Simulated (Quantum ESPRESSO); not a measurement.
Output of a Quantum ESPRESSO run (abridged):

```
     file Fe.pbe-n-kjpaw_psl.1.0.0.UPF: wavefunction(s)  4S 4P 3D renormalized
     file O.pbe-n-kjpaw_psl.0.1.UPF: wavefunction(s)  2P renormalized
     Message from routine setup:
     using ibrav=0 with symmetry is DISCOURAGED, use correct ibrav instead
     G-vector sticks info
     --------------------
     sticks:   dense  smooth     PW     G-vecs:    dense   smooth      PW
     Sum         703     475    151                12339     6735    1243

     bravais-lattice index     =            0
     lattice parameter (alat)  =       5.5754  a.u.
     unit-cell volume          =     122.5528 (a.u.)^3
     number of atoms/cell      =            2
     number of atomic types    =            2
     number of electrons       =        14.00
     number of Kohn-Sham states=           11
     kinetic-energy cutoff     =      55.0000  Ry
     charge density cutoff     =     330.0000  Ry
     scf convergence threshold =      1.0E-10
     mixing beta               =       0.2000
     number of iterations used =            8  plain     mixing
     Exchange-correlation= SLA  PW   PBX  PBC
                           (   1   4   3   4   0   0   0)

     crystal axes: (cart. coord. in units of alat)
               a(1) = (   0.000000   0.707107   0.707107 )
               a(2) = (   0.707107   0.000000   0.707107 )
               a(3) = (   0.707107   0.707107   0.000000 )

     reciprocal axes: (cart. coord. in units 2 pi/alat)
               b(1) = ( -0.707107  0.707107  0.707107 )
               b(2) = (  0.707107 -0.707107  0.707107 )
               b(3) = (  0.707107  0.707107 -0.707107 )

     ./Fe.pbe-n-kjpaw_psl.1.0.0.UPF
     Pseudo is Projector augmented-wave + core cor, Zval =  8.0
     Shape of augmentation charge: PSQ
     Using radial grid of 1191 points,  6 beta functions with:
     Q(r) pseudized with 0 coefficients

     ./O.pbe-n-kjpaw_psl.0.1.UPF
     Pseudo is Projector augmented-wave + core cor, Zval =  6.0
     Shape of augmentation charge: BESSEL
     Using radial grid of 1095 points,  4 beta functions with:
     Q(r) pseudized with 0 coefficients

     atomic species   valence    mass     pseudopotential
     Fe                8.00    55.84500     Fe( 1.00)
     O                 6.00    15.99900     O ( 1.00)

     Starting magnetic structure
     atomic species   magnetization
     Fe              0.500
     O               0.000

     48 Sym. Ops., with inversion, found

   Cartesian axes

     site n.     atom                  positions (alat units)
         1        Fe     tau(   1) = (   0.0000000   0.0000000   0.0000000  )
         2        O      tau(   2) = (   0.7071068   0.7071068   0.7071068  )

     number of k points=   195  Fermi-Dirac smearing, width (Ry)=  0.0037

     Number of k-points >= 100: set verbosity='high' to print them.

     Dense  grid:    12339 G-vectors     FFT dimensions: (  36,  36,  36)

     Smooth grid:     6735 G-vectors     FFT dimensions: (  27,  27,  27)

     Initial potential from superposition of free atoms

     starting charge      13.9995, renormalised to      14.0000

     Self-consistent Calculation

     iteration #  1     ecut=    55.00 Ry     beta= 0.20
     Davidson diagonalization with overlap
     ethr =  1.00E-02,  avg # of iterations =  4.0

     total energy              =    -183.34409822 Ry
     estimated scf accuracy    <       0.42300796 Ry

     total magnetization       =     4.02 Bohr mag/cell
     absolute magnetization    =     4.02 Bohr mag/cell

     iteration #  2     ecut=    55.00 Ry     beta= 0.20
     Davidson diagonalization with overlap
     ethr =  3.02E-03,  avg # of iterations =  1.3

     total energy              =    -183.38283591 Ry
     estimated scf accuracy    <       0.04873098 Ry

     total magnetization       =     3.88 Bohr mag/cell
     absolute magnetization    =     3.88 Bohr mag/cell

     iteration #  3     ecut=    55.00 Ry     beta= 0.20
     Davidson diagonalization with overlap
     ethr =  3.48E-04,  avg # of iterations =  2.1

     total energy              =    -183.39492327 Ry
     estimated scf accuracy    <       0.01246747 Ry

     total magnetization       =     3.75 Bohr mag/cell
     absolute magnetization    =     3.75 Bohr mag/cell

   [... 14 blocks of this kind left out ...]

     iteration # 18     ecut=    55.00 Ry     beta= 0.20
     Davidson diagonalization with overlap
     ethr =  1.09E-12,  avg # of iterations =  2.5

     total energy              =    -183.40135725 Ry
     estimated scf accuracy    <          1.9E-10 Ry

     total magnetization       =     3.98 Bohr mag/cell
     absolute magnetization    =     3.99 Bohr mag/cell

     iteration # 19     ecut=    55.00 Ry     beta= 0.20
     Davidson diagonalization with overlap
     ethr =  1.09E-12,  avg # of iterations =  2.1

     Magnetic moment per site  (integrated on atomic sphere of radius R)
     atom   1 (R=0.292)  charge=  5.5719  magn=  3.3852
     atom   2 (R=0.292)  charge=  5.7595  magn=  0.3376

     End of self-consistent calculation

     Number of k-points >= 100: set verbosity='high' to print the bands.

     the Fermi energy is    13.2499 ev

!    total energy              =    -183.40135725 Ry
     estimated scf accuracy    <          7.2E-11 Ry
     smearing contrib. (-TS)   =      -0.00079328 Ry
     internal energy E=F+TS    =    -183.40056398 Ry

     The total energy is F=E-TS. E is the sum of the following terms:
     one-electron contribution =       2.07609904 Ry
     hartree contribution      =      14.92241310 Ry
     xc contribution           =     -38.54355395 Ry
     ewald contribution        =     -71.41535229 Ry
     one-center paw contrib.   =     -90.44016987 Ry

     total magnetization       =     3.98 Bohr mag/cell
     absolute magnetization    =     3.99 Bohr mag/cell

     convergence has been achieved in  19 iterations

     Forces acting on atoms (cartesian axes, Ry/au):

     atom    1 type  1   force =    -0.00000000   -0.00000000    0.00000000
     atom    2 type  2   force =     0.00000000   -0.00000000    0.00000000

     Total force =     0.000000     Total SCF correction =     0.000000

          total   stress  (Ry/bohr**3)                   (kbar)     P=      217.39
   0.00147777  -0.00000000  -0.00000000          217.39       -0.00       -0.00
  -0.00000000   0.00147777  -0.00000000           -0.00      217.39       -0.00
  -0.00000000  -0.00000000   0.00147777           -0.00       -0.00      217.39

   JOB DONE.
```

**Question.** Write an input that gives this output.

**Answer.** Other spellings and defaults could give the same log, and not every line can be read from it. The input that was run (DFT, PBE, plane waves, PSlibrary PAW (PBE) pseudopotentials):

```fortran
&CONTROL
  calculation = 'scf'
  prefix = 'scf'
  outdir = './tmp'
  pseudo_dir = './'
  tprnfor = .true.
  tstress = .true.
/
&SYSTEM
  ibrav = 0
  nat = 2
  ntyp = 2
  ecutwfc = 55
  ecutrho = 330
  occupations = 'smearing'
  smearing = 'fd'
  degauss = 0.0036749
  nspin = 2
  starting_magnetization(1) = 0.500
/
&ELECTRONS
  conv_thr = 1e-10
  mixing_beta = 0.2
/
ATOMIC_SPECIES
Fe    55.8450  Fe.pbe-n-kjpaw_psl.1.0.0.UPF
O     15.9990  O.pbe-n-kjpaw_psl.0.1.UPF
CELL_PARAMETERS {angstrom}
   0.000000000     2.086246000     2.086246000
   2.086246000     0.000000000     2.086246000
   2.086246000     2.086246000     0.000000000
ATOMIC_POSITIONS {bohr}
Fe    0.000000000    0.000000000    0.000000000
O     3.942433569    3.942433569    3.942433569
K_POINTS {automatic}
18 18 18  0 0 0
```

The starting cell comes from a database of computed structures (which also holds hypothetical and non-ambient phases and stackings), without a prior relaxation at this level. Its lattice was rescaled by a random factor within 2.5 % of one. The magnetic order is ferromagnetic, the only order that a cell with one Fe atom can hold; the ground state of FeO is antiferromagnetic and needs a larger cell. With a pressure of about 22 GPa the cell is away from its equilibrium volume at this level.
